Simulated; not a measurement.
Consider the following.

```yaml
crystal:
  lattice:
    - [6.05094, -0.50837, 0.00000]
    - [-0.50837, 6.05094, 0.00000]
    - [0.00000, 0.00000, 6.15464]
  atoms:
    - { symbol: Cs, position: [0.50000, 0.50000, 0.50000] }
    - { symbol: Sn, position: [0.00000, 0.00000, 0.00000] }
    - { symbol: I, position: [0.50000, 0.00000, 0.00000] }
    - { symbol: I, position: [0.00000, 0.50000, 0.00000] }
    - { symbol: I, position: [0.00000, 0.00000, 0.50000] }
```

All values below come from PBEsol with spin-orbit coupling, rigid bands (plane waves, PAW). Condition of this run: uniaxial stress along [110] of 2 GPa (compression positive) (the target of the relaxation). How the cell was made: cell and atoms relaxed with PBEsol, then loaded as said. The five-atom cell leaves out the octahedral tilts that CsSnI₃ has at room temperature; 300 K sets only the carriers' occupations here.

Q: What conductivity effective mass do dilute electrons have at 300 K?

A: 0.20 mₑ.

Q: And the band gap?

A: 0.24 eV at this level; semilocal functionals usually fall short of the measured gap. Here the band edges lie away from R, a sign that this level inverts the order of the bands there, so neither the gap nor the mass need carry over to the real material.

Rigid bands, one relaxation time for all states, no polarons.
